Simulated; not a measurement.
```yaml
crystal:
  lattice:
    - [3.77223, 0.00000, 0.00000]
    - [-1.88611, 3.26684, 0.00000]
    - [0.00000, 0.00000, 4.89347]
  atoms:
    - { symbol: Pt, position: [0.00000, 0.00000, 0.00000] }
    - { symbol: Se, position: [0.33333, 0.66667, 0.26257] }
    - { symbol: Se, position: [0.66667, 0.33333, 0.73743] }
```

No spin polarisation.

Method: PBE-D3(BJ), PAW, 420 eV (no spin-orbit coupling). Γ-centred 18×18×12 mesh, Fermi–Dirac width 0.1 eV.

Q: Estimate the band gap.

A: Zero.

Q: Estimate the stress (xx, yy, zz, yz, xz, xy; compression positive).

A: (-0.6, -0.6, -0.8, 0.0, 0.0, 0.0) GPa.

The cells carry an imposed strain or load. Whether these cells are dynamically stable was not tested. The final runs are not spin-polarised. The cell was made from PtSe₂ in the CdI2 type structure (space group P-3m1, No. 164; layered) by this change: uniaxial strain ε_zz = +1.50 %. Bulk PtSe2 is a semimetal in experiment too: its valence and conduction bands overlap.
